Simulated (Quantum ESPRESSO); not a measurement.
Quantum ESPRESSO run on LaMg3 (Pm-3m, 4 atoms in the cell): self-consistent single point.

Level of theory: PBEsol, GBRV 1.5 ultrasoft (PBESOL) pseudopotentials (plane waves; Quantum ESPRESSO).

```
LaMg3
1.0
    4.77177     0.00000     0.00000
    0.00000     4.77177     0.00000
    0.00000     0.00000     4.77177
La Mg
1 3
Cartesian
  0.00000   0.00000   0.00000
  2.38589   2.38589   0.00000
  0.00000   2.38589   2.38589
  2.38589   0.00000   2.38589
```

Reference input (self-consistent single point, DFT, PBEsol, plane waves, GBRV 1.5 ultrasoft (PBESOL) pseudopotentials): ecutwfc = 40 Ry; ecutrho = 200 Ry; occupations = smearing; smearing = fermi-dirac; degauss = 0.0073499 Ry; potentials = {La: la_pbesol_v1.uspp.F.UPF, Mg: mg_pbesol_v1.4.uspp.F.UPF}; K_POINTS = automatic 6 6 6 0 0 0; conv_thr = 1e-10 Ry; mixing_beta = 0.3. This run's input differs from it in these lines:

```diff
@@ -19,3 +19,3 @@
 &ELECTRONS
-   conv_thr = 1.0d-10,
+   conv_thr = 7.3e-04,
    mixing_beta = 0.3,
```

Log, with long lists cut:

```
     Self-consistent Calculation

     iteration #  1     ecut=    40.00 Ry     beta= 0.30

     negative rho (up, down):  6.841E-02 0.000E+00

     total energy              =    -477.51540768 Ry
     estimated scf accuracy    <       0.49075387 Ry

     iteration #  2     ecut=    40.00 Ry     beta= 0.30

     negative rho (up, down):  6.609E-02 0.000E+00

     total energy              =    -477.56126610 Ry
     estimated scf accuracy    <       0.09730688 Ry

     iteration #  3     ecut=    40.00 Ry     beta= 0.30

     negative rho (up, down):  6.348E-02 0.000E+00

     total energy              =    -477.55133384 Ry
     estimated scf accuracy    <       0.02482677 Ry

     iteration #  4     ecut=    40.00 Ry     beta= 0.30

     negative rho (up, down):  6.203E-02 0.000E+00

     total energy              =    -477.55534107 Ry
     estimated scf accuracy    <       0.00150036 Ry

     iteration #  5     ecut=    40.00 Ry     beta= 0.30
     c_bands:  1 eigenvalues not converged

     negative rho (up, down):  6.173E-02 0.000E+00
     End of self-consistent calculation

     the Fermi energy is     6.8691 ev

!    total energy              =    -477.55549686 Ry
     estimated scf accuracy    <       0.00028877 Ry
     smearing contrib. (-TS)   =      -0.00958067 Ry
     internal energy E=F+TS    =    -477.54591619 Ry

     convergence has been achieved in   5 iterations

     negative rho (up, down):  6.173E-02 0.000E+00

     Forces acting on atoms (cartesian axes, Ry/au):

     atom    1 type  1   force =     0.00000000    0.00000000    0.00000000
   [... zero for the other atoms too ...]

     Total force =     0.000000     Total SCF correction =     0.000000

     negative rho (up, down):  6.173E-02 0.000E+00
          total   stress  (Ry/bohr**3)                   (kbar)     P=       37.01
   0.00025160   0.00000000   0.00000000           37.01        0.00        0.00
   0.00000000   0.00025160   0.00000000            0.00       37.01        0.00
   0.00000000   0.00000000   0.00025160            0.00        0.00       37.01

   JOB DONE.
```

The run met its loose threshold in 5 iterations, with the density not yet converged well enough for the stress. Against the reference run the free energy hardly moves (within 1 meV/atom) and the pressure goes from 0.16 to 3.70 GPa.

The starting cell comes from a database of computed structures (which also holds hypothetical and non-ambient phases and stackings), without a prior relaxation at this level. Its lattice was rescaled by a random factor within 2.5 % of one. The tightly converged pressure of 0.16 GPa puts the cell close to its equilibrium volume at this level; the 3.70 GPa of this run is an artefact of the loose conv_thr. This Pm-3m cell is a hypothetical ordering: the known LaMg3 is Fm-3m (BiF3 type).
